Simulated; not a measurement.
Base system: LiNbO$_{2}$ (space group P6_3/mmc, No. 194; a = 2.8921 Å, c = 10.3926 Å). Axes: x lies along a and z along c of the hexagonal cell.

One thing is altered: biaxial strain +1.78 %, plane normal [001], relaxed out of plane (Cartesian); in-plane vectors clamped, the third vector and the atoms free.

Levels (PAW): PBEsol (420 eV, without spin-orbit coupling); r2SCAN (500 eV, no SOC); HSE06 (420 eV, no spin-orbit coupling).

At the geometry relaxed with PBEsol, these levels gave the following band gaps, in shuffled order: (a) 1.55 eV, (b) 2.32 eV, (c) 1.76 eV.

Question: Match each gap to its level.

Answer: (a) PBEsol; (b) HSE06; (c) r2SCAN.

Single points use the geometry relaxed with PBEsol. Whether these cells are dynamically stable was not tested.
